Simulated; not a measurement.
Start from WS2 (space group P6_3/mmc, No. 194; a = 3.154 Å, c = 12.141 Å; layered, stacked along the Cartesian z axis). Axes: x lies along a and z along c of the hexagonal cell.

All numbers come from PBE-D3(BJ) (plane waves to 420 eV, PAW, no SOC).

Before the change:

The valence-band top at Γ is 0.00, -1.30, -1.42 eV, the smallest direct gap comes out as 1.83 eV and the shortest interatomic distance is 2.407 Å. The pressure is 0.00 GPa.

The change: the cell is compressed by 0.60 % along x with no lateral relaxation, atoms relaxed at fixed cell.

Question: Estimate the effect on the valence-band top at Γ, smallest direct gap, energy relative to the base, shortest interatomic distance and pressure.

Answer: The valence-band top at Γ (three highest levels, from the VBM) goes from 0.00, -1.30, -1.42 eV to 0.00, -1.33, -1.42 eV; the smallest direct gap goes up by 0.04 eV (1.83 eV → 1.87 eV); the energy grows by 0.5 meV/atom; the shortest interatomic distance drops by 0.003 Å, from 2.407 Å to 2.404 Å; the pressure (mean of the normal stresses, compression positive) goes from zero to 0.63 GPa.

Spin-orbit coupling, missing from the scalar runs, can matter with W. The cells carry an imposed strain or load. No phonon test of stability was made.

The program is a first-principles code.
